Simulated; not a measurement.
The reference is KZnF3 in the cubic perovskite structure (space group Pm-3m, No. 221).

```xyz
5
Lattice="4.1275 0.0000 0.0000 0.0000 4.1275 0.0000 0.0000 0.0000 4.1275" Properties=species:S:1:pos:R:3 pbc="T T T"
K      0.0000     0.0000     0.0000
Zn     2.0637     2.0637     2.0637
F      2.0637     0.0000     2.0637
F      0.0000     2.0637     2.0637
F      2.0637     2.0637     0.0000
```

Cartesian axes are those of the cell as printed.

Computed with PBE (PAW, no spin-orbit coupling).

Base values:

Smallest direct gap: 5.22 eV
Band gap: 3.71 eV
Shortest interatomic distance: 2.064 Å
Pressure: 0.01 GPa

It is then changed as follows: biaxial strain −1.00 %, plane normal [111], relaxed out of plane (Cartesian); in-plane vectors clamped, the third vector and the atoms free.

Problem. How does this affect the smallest direct gap, band gap, shortest interatomic distance and pressure?

Solution. The smallest direct gap grows by 0.062 eV, from 5.22 eV to 5.29 eV; the band gap goes up by 0.03 eV, from 3.71 eV to 3.74 eV; the shortest interatomic distance drops by 0.008 Å to 2.056 Å; the pressure (mean of the normal stresses, compression positive) increases by 0.81 GPa, from 0.01 GPa to 0.82 GPa.

Stability against distortions was not tested. Many cubic perovskites are stable only at high temperature; tilts and polar distortions were not tested.
